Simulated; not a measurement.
Amorphous Si$_{16}$O$_{24}$C$_{12}$H$_{32}$, 84 atoms at 1.22 g/cm³, one PBE-relaxed geometry, zone centre. Methods: PBE, scalar-relativistic without spin-orbit coupling; r2SCAN, scalar-relativistic without spin-orbit coupling; HSE06, scalar-relativistic without spin-orbit coupling. Plane waves to 420 eV (r2SCAN 500 eV); exact exchange is cut at the cell's faces. At PBE the levels at both edges of the gap are localised (band-tail or defect states), the empty one more so, so the spacing is not a gap between spread-out levels. The higher rungs were started with moments on some atoms, which died out.

The cell was made by melting and quenching with the CHGNet potential and then relaxed with DFT. O atoms were pushed apart under 1.9 Å during the dynamics, to hinder bonds among them. The hot cell started wider than the set density and was brought back towards it in steps. It is the lowest in DFT energy of 2 quenches. It is a model cell: composition and starting density were chosen by hand, and all elements were melted together. No dispersion term was used. Its density started from a set value of 1.35 and ended at 1.22 g/cm³. The simulated quench (nominally 500 K/ps over its main leg) is rapid and tends to freeze in more defects than a deposited or slowly cooled glass has. One small periodic cell is one sample of the glass; other quenches scatter about these values. Volume and shape were free in the relaxation.

The relaxation ran on the zone centre alone. At PBE the level gap is 0.51 eV on a 2×2×2 Γ-centred mesh, and the spacing at the zone centre alone 0.54 eV.

Problem. What zone-centre spacing does r2SCAN give, roughly?

Solution. 0.77 eV (+0.23 eV against PBE).

Problem. What zone-centre spacing does HSE06 give, roughly?

Solution. 1.50 eV (+0.96 eV against PBE).

The highest filled and the lowest empty state spread over these numbers of atoms (participation numbers): PBE: 7.6 and 3.6; r2SCAN: 7.2 and 3.5; HSE06: 7.0 and 3.6.
